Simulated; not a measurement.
Run on AgAu (R-3m, 2 atoms in the cell): zone-centre phonon calculation.

Computed with LDA (PW92), PAW files made with PBE (plane waves).

```
AgAu
1.0
    1.42756     0.82420     4.63319
   -1.42756     0.82420     4.63319
    0.00000    -1.64841     4.63319
Ag Au
1 1
Direct
  0.00000   0.00000   0.00000
  0.50000   0.50000   0.50000
```

Reference input (self-consistent single point, DFT, PBEsol, plane waves, PAW files made with PBE): basis.ecutwfc = 420 eV; kpoints.mp_grid.grid = 9 9 9; hamiltonian.xc = pbesol; hamiltonian.pseudopotentials = {kind: paw} (an earlier, softer set of the program's PAW files); scf.occupations.method = fermi_dirac; scf.occupations.width = 0.1 eV. This run's input differs from it in these lines:

Input:
```diff
@@ -14,3 +14,3 @@
 hamiltonian:
-  xc: pbesol
+  xc: lda
   pseudopotentials: { paw: { folder: ./paw }, kind: paw }
@@ -18,6 +18,4 @@
   occupations: { method: fermi_dirac, width: 0.1 eV }
-output:
-  forces: true
-  eigenvalues: true
-  stress: true
+phonons:
+  method: dfpt
```

Log, with long lists cut:

```
SCF iter   1: F=—  HF=-20328.339700 eV  |F-HF|=—  |Δ(HF+E_count)|=         —  Δρ=1.76e-1  dr2=1.96e1  ethr=3.10e-3  ⟨swp⟩=4.3  Hψ=17492  notcnv=0
all-band conjugate gradients solve this SCF's bands
preconditioner: auto → Kerker (q_TF=auto, 2.797 Å⁻¹)
SCF iter   2: F=—  HF=-20325.064805 eV  |F-HF|=—  |Δ(HF+E_count)|=    3.27e0  Δρ=4.16e-2  dr2=1.58e0  ethr=3.10e-3  ⟨swp⟩=3.0  Hψ=11258  notcnv=0
   [... lines left out ...]
SCF iter   9: F=—  HF=-20324.708038 eV  |F-HF|=—  |Δ(HF+E_count)|=   1.50e-6  Δρ=8.30e-6  dr2=3.09e-8  ethr=1.55e-9  ⟨swp⟩=1.7  Hψ=5381  notcnv=0
SCF iter  10: F=—  HF=-20324.708038 eV  |F-HF|=—  |Δ(HF+E_count)|=   7.77e-9  Δρ=1.42e-6  dr2=5.77e-10  ethr=8.12e-11  ⟨swp⟩=2.0  Hψ=6718  notcnv=0
SCF iter  11: F=—  HF=-20324.708038 eV  |F-HF|=—  |Δ(HF+E_count)|=  1.02e-10  Δρ=4.29e-7  dr2=5.51e-11  ethr=1.52e-12  ⟨swp⟩=2.1  Hψ=8062  notcnv=0
SCF iter  12: F=-20324.708038 eV  HF=-20324.708038 eV  |F-HF|=0.00e0  |Δ(HF+E_count)|=  7.28e-12  Δρ=9.62e-8  dr2=3.54e-12  ethr=1.00e-12  ⟨swp⟩=5.4  Hψ=20377  notcnv=0
SCF 1 converged in 12 iterations: F = -20324.708038 eV  dr2 = 3.54e-12
DFPT response loops at Γ: preconditioner auto → Kerker (q_TF=auto, 2.797 Å⁻¹) (partly filled bands, converged f_vac=0.000) …
Free energy (F): -20324.708038 eV
Internal energy: -20324.697144 eV  (E = F + TS)
E sigma→0 (E₀):  -20324.702591 eV
Entropy (-TS):   -0.010895 eV (-5.447 meV/atom)
Fermi energy:    19.606866 eV
--- Phonons (Γ-DFPT): 4 representative perturbations + reference, on 205 of 729 k-points (Σ response iterations 12) ---
  k mesh reduced under 2 symmetry operations, with k and −k counted as one. Each operation leaves every solved perturbation unchanged …
  ASR residual: 2.886e-4 → 0.000e0 eV/Å²; symmetrization residual: 1.232e-4 eV/Å²
  ASR residual per site (eV/Å²): 7.11e-5 2.89e-4
  Γ frequencies (cm⁻¹): 0.00 0.00 0.00 72.88 72.88 177.27
  non-analytic LO–TO correction: not included (Born effective charges unavailable; polar crystals: no LO–TO splitting at Γ)
```

The run converged in 12 iterations. 

Summary of the result:
```
Item                                                                    Result
--------------------------------------------------------  --------------------
Free energy E − TS (on the zero of these files)                 -20324.7080 eV
Fermi level (on the code's own zero)                                  19.61 eV
Zone-centre frequencies (cm⁻¹; negative means imaginary)  0, 0, 0, 73, 73, 177
```

The starting cell comes from a database of computed structures (which also holds hypothetical and non-ambient phases and stackings), without a prior relaxation at this level. Its lattice was rescaled by a random factor within 2.5 % of one.

Cost on one core of a shared machine: roughly 80 s.
